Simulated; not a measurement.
Base system: CdS in the zinc blende structure (space group F-43m, No. 216; a = 5.8243 Å). Axes: x, y, z lie along the cube axes.

Now apply this change: biaxial strain +0.71 %, plane normal [001], relaxed out of plane (Cartesian); in-plane vectors clamped, the third vector and the atoms free.

Levels (PAW): PBEsol (420 eV, spin-orbit coupling left out); r2SCAN (500 eV, scalar-relativistic without spin-orbit coupling); HSE06 (420 eV, without spin-orbit coupling).

At the geometry relaxed with PBEsol, these levels gave the following band gaps, in shuffled order: (a) 1.56 eV, (b) 0.97 eV, (c) 2.13 eV.

Task: Match each gap to its level.

Result: (a) r2SCAN; (b) PBEsol; (c) HSE06.

Single points use the geometry relaxed with PBEsol. No phonon test of stability was made.
